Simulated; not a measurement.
## wurtzite GaN (1 0 0) on wurtzite AlN (0 0 1) (film strained to the substrate, started from cuts of the bulks and a machine-learned relaxation; nearly gapless at this level, with 0.03 eV by band count on the k-point mesh; slabs Al12N12 and Ga8N8)

A periodic stack without vacuum, wurtzite GaN (1 0 0) on wurtzite AlN (0 0 1) (film strained to the substrate, started from cuts of the bulks and a machine-learned relaxation; nearly gapless at this level, with 0.03 eV by band count on the k-point mesh; slabs Al12N12 and Ga8N8): substrate slab Al12N12, film Ga8N8, surface cells [[-1, 1], [-1, -1]] and [[0, 1], [-1, 0]], film strained by -2.7 and +3.4 %, outermost planes N/Al and GaN/GaN as cut, which need not be the usual terminations.

The start was prepared with a machine-learned potential, and the result is one local minimum, with the in-plane cell held and forces under 0.04 eV/Å; the film can end far from its bulk form.

All values below come from PBE (plane waves to 420 eV, PAW). Scalar-relativistic, without spin–orbit coupling; the runs are not spin-polarised; PBE gaps are too small against experiment. Its k-point mesh 4×7×1, Fermi–Dirac width 0.05 eV.

| Item | Value |
|---|---|
| interface area | 17.0 Å² |
| period | 26.53 Å |
| heights between the nearest atoms of the two slabs at the two interfaces | 1.92 and 1.83 Å |
| Al–N contacts across the interfaces within 1.22 times the sum of covalent radii | 2, mean 1.96 Å |
| Ga–N contacts across the interfaces within 1.22 times the sum of covalent radii | 1, mean 1.99 Å |
| two interfaces | unlike, so that offsets are their mean |

```xyz
40
Lattice="5.4223 0.0006 0.0539 -0.0001 3.1302 0.0537 -0.8630 -0.4579 26.5224" Properties=species:S:1:pos:R:3 pbc="T T T"
Al     1.7717     0.0105     0.9282
Al     4.4957     1.5627     1.7365
Al     3.4731    -0.0454     4.1617
Al     0.7638     1.5218     4.0150
N      1.6796    -0.0392     3.7502
N      4.3452     1.5295     3.6210
N      3.7296     0.0113     0.9100
N      0.9581     1.5659     1.5188
Al     1.6283    -0.0871     6.5380
Al     4.3633     1.4775     6.6400
Al     3.4279    -0.1299     9.0580
Al     0.7095     1.4346     9.0682
N      1.6194    -0.1215     8.5264
N      4.3358     1.4440     8.5758
N      3.4626    -0.0786     6.0871
N      0.7320     1.4867     6.0530
Al     1.6168    -0.1725    11.4915
Al     4.2769     1.3918    11.6168
Al     3.3776    -0.2188    14.2198
Al     0.6652     1.3517    13.8712
N      1.6247    -0.2063    13.4364
N      4.2564     1.3577    13.5933
N      3.4193    -0.1632    11.0000
N      0.6811     1.4006    11.0469
Ga     3.7632     1.2959    17.1847
Ga     1.0871     2.8744    16.3974
N      0.3414     1.2935    17.2889
N      3.0947     2.8785    16.1924
Ga     3.7413     2.8121    20.0575
Ga     1.0472     1.2615    19.1455
N      0.3258     2.8112    20.0675
N      3.0522     1.2642    19.0283
Ga     3.7093     1.1985    22.8416
Ga     1.0096     2.7789    21.9348
N      0.2939     1.1983    22.8123
N      3.0189     2.7805    21.8770
Ga     3.6706     2.7153    25.6626
Ga     0.9653     1.1658    24.6914
N      0.2652     2.7151    25.6295
N      2.9821     1.1670    24.6526
```
